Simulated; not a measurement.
Base system: BeSe in the zinc blende structure (space group F-43m, No. 216; a = 5.1776 Å). Axes: x, y, z lie along the cube axes.

Computed with DFT with PBE, PAW potentials and a 420 eV plane-wave cutoff, no spin-orbit coupling.

Before the change:

- Band gap = 2.67 eV
- Smallest direct gap = 4.22 eV
- Shortest interatomic distance = 4.237 bohr

It is then changed as follows: a pure shear with ε_xy = ε_yx = 0.0029; the atoms relax in the strained cell.

**Question.** Predict the new band gap.

**Answer.** The band gap shrinks by 0.02 eV (2.67 eV → 2.65 eV).

**Question.** What happens to the stress?

**Answer.** The stress (xx, yy, zz, yz, xz, xy; compression positive) comes out as (0.01, 0.01, 0.01, 0.00, 0.00, -0.38) GPa.

**Question.** How does this affect the smallest direct gap?

**Answer.** The smallest direct gap falls by 0.02 eV (4.22 eV → 4.20 eV).

**Question.** What happens to the shortest interatomic distance?

**Answer.** The shortest interatomic distance falls by 0.005 bohr, from 4.237 bohr to 4.232 bohr.

Whether these cells are dynamically stable was not tested.
